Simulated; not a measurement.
Take ZnSe in the zinc blende structure (space group F-43m, No. 216; a = 5.733 Å) as the base.

Structures relaxed with plane-wave PAW DFT at the PBE level (unnamed code 420 eV), no spin-orbit coupling, earlier PAW set.

Base:

Simulated powder pattern, Cu Kα, λ = 1.54184 Å (kinematic, ideal powder, no thermal factors, no anomalous dispersion; the 10 strongest lines at most, above 2 %, up to 2θ = 90°):

| 2θ (°) | I/Imax (%) | hkl |
|---|---|---|
| 26.94 | 100 | (111) |
| 44.71 | 74 | (220) |
| 52.97 | 44 | (311) |
| 65.08 | 12 | (400) |
| 71.77 | 17 | (331) |
| 82.41 | 24 | (422) |
| 88.65 | 13 | (511) |

The change: a fraction x = 0.667 of the Se sites is given to W, ordered in a cell of 6 atoms (starting symmetry I-4m2) and fully relaxed.

Starting cell:

```yaml
crystal:
  lattice:
    - [0.00000, -2.81929, -2.81929]
    - [0.00000, -2.81929, 2.81929]
    - [-8.45788, 2.81929, 0.00000]
  atoms:
    - { symbol: Se, position: [0.25000, 0.75000, 0.50000] }
    - { symbol: W, position: [0.58333, 0.08333, 0.16667] }
    - { symbol: W, position: [0.91667, 0.41667, 0.83333] }
    - { symbol: Zn, position: [0.00000, 0.00000, 0.00000] }
    - { symbol: Zn, position: [0.33333, 0.33333, 0.66667] }
    - { symbol: Zn, position: [0.66667, 0.66667, 0.33333] }
```

After the change:

Simulated powder pattern, Cu Kα, λ = 1.54184 Å (kinematic, ideal powder, no thermal factors, no anomalous dispersion; the 10 strongest lines at most, above 2 %, up to 2θ = 90°):

```csv
2θ (°),d (Å),I/Imax (%),hkl
6.06,14.579,64,(002)
18.26,4.860,26,(006)
34.69,2.586,100,(103)
37.00,2.430,36,(0 0 12)
43.81,2.066,52,(109)
51.73,1.767,57,(116)
58.65,1.574,22,(1 0 15)
77.48,1.232,16,(1 1 18)
80.69,1.191,18,(213)
86.50,1.125,15,(219)
```

The indices refer to each structure's own conventional cell; one index is shown for lines that coincide. The space group is now I-4m2 (No. 119).

These are small ordered cells, not random alloys; other orderings at the same x differ. Whether these cells are dynamically stable was not tested. The final runs are not spin-polarised. Under x(W) = 0.667, 6 atoms, I-4m2 the cell changed shape so far that it is another structure.
